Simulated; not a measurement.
Consider the formation energy of LiC24 (P6/mmm) from the elements. Reaction: Li (bcc) + 24 C (graphite) → LiC24 (P6/mmm). A negative value means that the right-hand side lies lower. The value is per atom of the solid.

LiC24 (P6/mmm), 25 atoms in the cell; this is a structure built by hand that this text hasn't matched to a measured one, k-point mesh 9×5×5 on the run's own vectors.
```
CELL_PARAMETERS angstrom
      0.00000     0.00000     3.62181
      8.56104     0.00000     0.00000
     -4.28052     7.41408     0.00000
ATOMIC_POSITIONS crystal
  C  0.00000 0.16809 0.16809
  C  0.00000 0.16809 0.00000
  C  0.00000 0.50039 0.33365
  C  0.00000 0.50039 0.16674
  C  0.00000 0.66547 0.66547
  C  0.00000 0.66635 0.49961
  C  0.00000 0.66635 0.16674
  C  0.00000 0.66547 0.00000
  C  0.00000 0.83326 0.49961
  C  0.00000 0.83326 0.33365
  C  0.00000 0.00000 0.83191
  C  0.00000 0.00000 0.66547
  C  0.00000 0.00000 0.33453
  C  0.00000 0.00000 0.16809
  C  0.00000 0.16674 0.66635
  C  0.00000 0.16674 0.50039
  C  0.00000 0.33453 0.00000
  C  0.00000 0.33365 0.83326
  C  0.00000 0.33365 0.50039
  C  0.00000 0.33453 0.33453
  C  0.00000 0.49961 0.83326
  C  0.00000 0.49961 0.66635
  C  0.00000 0.83191 0.00000
  C  0.00000 0.83191 0.83191
  Li 0.50000 0.00000 0.00000
```

Li (bcc, Im-3m), 1 atom in the cell, k-point mesh 24×24×24 on the run's own vectors. Conventional cell: a = b = c = 3.322 Å, α = β = γ = 90.00°.

C (graphite, P6₃/mmc), 4 atoms in the cell, k-point mesh 18×18×6 on the run's own vectors. Conventional cell: a = b = 2.465 Å, c = 6.742 Å, α = β = 90.00°, γ = 120.00°.

All numbers come from an electronic-structure code, plane waves with PAW, the program's default PAW set, cutoff 420 eV, 500 eV for r2SCAN. The structures are at rest with PBE+D3(BJ); other levels are single points on them. Neutral cells; Fermi-Dirac smearing of at most 0.10 eV in the solids, energies taken to zero width. The lattices are those relaxed with PBE+D3(BJ), so at other levels the solids can be strained, which adds to the spread. Larger cells are relaxed from a start prepared with the learned potential CHGNet, on a coarser mesh till forces fall under 0.03 eV/Å, which some starts already meet. A dispersion term (D3(BJ), or D4 for r2SCAN) was computed beside these levels and is taken off wherever the name lacks it. Nuclei at rest; no vibrational terms. The structures are the rest points that the relaxations reached, not proven lowest.

Problem. What is the computed value (PBE)?

Solution. -0.01 eV/atom, for Li (bcc) + 24 C (graphite) → LiC24 (P6/mmm).

Problem. How does the value move with the functional?

Solution. 
| Method | value (eV/atom) | less PBE |
|---|---|---|
| PBE+D3(BJ) | 0.00 | 0.01 |
| r2SCAN | -0.01 | 0.00 |

The levels shown span about 0.01 eV/atom. That looks small because it is shared among 25 atoms with only one Li; counted per Li it is 25 times as large, so the dispersion term does matter for whether Li goes in.
